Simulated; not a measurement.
F on the 1x1 (110) surface of bcc Mo, one in a 2x1 cell, energies for each (14.1 Å²). Energies are against ½ F2(g), without zero-point or thermal terms; each row is named by its start.

Calculation: PBE (plane waves to 420 eV, PAW).

Problem. Which site binds most strongly?
A) bridge Mo-Mo (span 2.7 Å)
B) top Mo
C) hollow Mo-Mo-Mo
D) bridge Mo-Mo (span 3.2 Å)

Solution. C, hollow Mo-Mo-Mo. Adsorption energies: hollow Mo-Mo-Mo -3.89 eV; bridge Mo-Mo (span 2.7 Å) -3.85 eV; top Mo -3.59 eV; bridge Mo-Mo (span 3.2 Å) -3.53 eV.
